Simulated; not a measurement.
A structure of (SrHfO3)4/(KNbO3)4 cubic perovskite (001) superlattice on KNbO3 (SrHfO3 and KNbO3 held in this type, which need not be the stable form; untilted, as the cell's symmetry holds it, where a distortion can lie lower) off equilibrium:

```yaml
crystal:
  lattice:
    - [4.02643, 0.00000, 0.00000]
    - [0.00000, 4.02643, 0.00000]
    - [0.00000, 0.00000, 32.75094]
  atoms:
    - { symbol: Sr, position: [0.00000, 0.00000, 0.00000] }
    - { symbol: O, position: [0.50000, 0.50000, 0.00000] }
    - { symbol: Hf, position: [0.50000, 0.50000, 0.06353] }
    - { symbol: O, position: [0.50000, 0.00000, 0.06353] }
    - { symbol: O, position: [0.00000, 0.50000, 0.06353] }
    - { symbol: Sr, position: [0.00000, 0.00000, 0.12706] }
    - { symbol: O, position: [0.50000, 0.50000, 0.12706] }
    - { symbol: Hf, position: [0.50000, 0.50000, 0.19059] }
    - { symbol: O, position: [0.50000, 0.00000, 0.19059] }
    - { symbol: O, position: [0.00000, 0.50000, 0.19059] }
    - { symbol: Sr, position: [0.00000, 0.00000, 0.25412] }
    - { symbol: O, position: [0.50000, 0.50000, 0.25412] }
    - { symbol: Hf, position: [0.50000, 0.50000, 0.31765] }
    - { symbol: O, position: [0.50000, 0.00000, 0.31765] }
    - { symbol: O, position: [0.00000, 0.50000, 0.31765] }
    - { symbol: Sr, position: [0.00000, 0.00000, 0.38118] }
    - { symbol: O, position: [0.50000, 0.50000, 0.38118] }
    - { symbol: Hf, position: [0.50000, 0.50000, 0.44471] }
    - { symbol: O, position: [0.50000, 0.00000, 0.44471] }
    - { symbol: O, position: [0.00000, 0.50000, 0.44471] }
    - { symbol: K, position: [0.00000, 0.00000, 0.50721] }
    - { symbol: O, position: [0.50000, 0.50000, 0.50721] }
    - { symbol: Nb, position: [0.50000, 0.50000, 0.56868] }
    - { symbol: O, position: [0.50000, 0.00000, 0.56868] }
    - { symbol: O, position: [0.00000, 0.50000, 0.56868] }
    - { symbol: K, position: [0.00000, 0.00000, 0.63015] }
    - { symbol: O, position: [0.50000, 0.50000, 0.63015] }
    - { symbol: Nb, position: [0.50000, 0.50000, 0.69162] }
    - { symbol: O, position: [0.50000, 0.00000, 0.69162] }
    - { symbol: O, position: [0.00000, 0.50000, 0.69162] }
    - { symbol: K, position: [0.00000, 0.00000, 0.75309] }
    - { symbol: O, position: [0.50000, 0.50000, 0.75309] }
    - { symbol: Nb, position: [0.50000, 0.50000, 0.81456] }
    - { symbol: O, position: [0.50000, 0.00000, 0.81456] }
    - { symbol: O, position: [0.00000, 0.50000, 0.81456] }
    - { symbol: K, position: [0.00000, 0.00000, 0.87603] }
    - { symbol: O, position: [0.50000, 0.50000, 0.87603] }
    - { symbol: Nb, position: [0.50000, 0.50000, 0.93750] }
    - { symbol: O, position: [0.50000, 0.00000, 0.93750] }
    - { symbol: O, position: [0.00000, 0.50000, 0.93750] }
```

The numbers are results of PBE (plane waves to 420 eV, PAW), not measurements. Spin–orbit coupling is left out; the runs are not spin-polarised. Its k-point mesh 9×9×1, Fermi–Dirac width 0.05 eV.

### Question
What forces act on the atoms (eV/Å, in the order given), and what is the pressure?

### Answer
```tsv
atom	Fx	Fy	Fz
Sr1	0.000	0.000	0.030
O2	0.000	0.000	-1.150
Hf3	0.000	0.000	1.272
O4	0.000	0.000	-0.384
O5	0.000	0.000	-0.384
Sr6	0.000	0.000	0.530
O7	0.000	0.000	-0.945
Hf8	0.000	0.000	1.159
O9	0.000	0.000	-0.389
O10	0.000	0.000	-0.389
Sr11	0.000	0.000	0.545
O12	0.000	0.000	-0.922
Hf13	0.000	0.000	1.158
O14	0.000	0.000	-0.393
O15	0.000	0.000	-0.393
Sr16	0.000	0.000	0.590
O17	0.000	0.000	-0.908
Hf18	0.000	0.000	0.874
O19	0.000	0.000	-0.895
O20	0.000	0.000	-0.895
K21	0.000	0.000	-0.068
O22	0.000	0.000	2.321
Nb23	0.000	0.000	-2.119
O24	0.000	0.000	0.334
O25	0.000	0.000	0.334
K26	0.000	0.000	-0.190
O27	0.000	0.000	1.354
Nb28	0.000	0.000	-1.682
O29	0.000	0.000	0.300
O30	0.000	0.000	0.300
K31	0.000	0.000	-0.209
O32	0.000	0.000	1.295
Nb33	0.000	0.000	-1.844
O34	0.000	0.000	0.344
O35	0.000	0.000	0.344
K36	0.000	0.000	-0.327
O37	0.000	0.000	1.517
Nb38	0.000	0.000	-2.096
O39	0.000	0.000	0.991
O40	0.000	0.000	0.991
```

Pressure: 5.84 GPa.
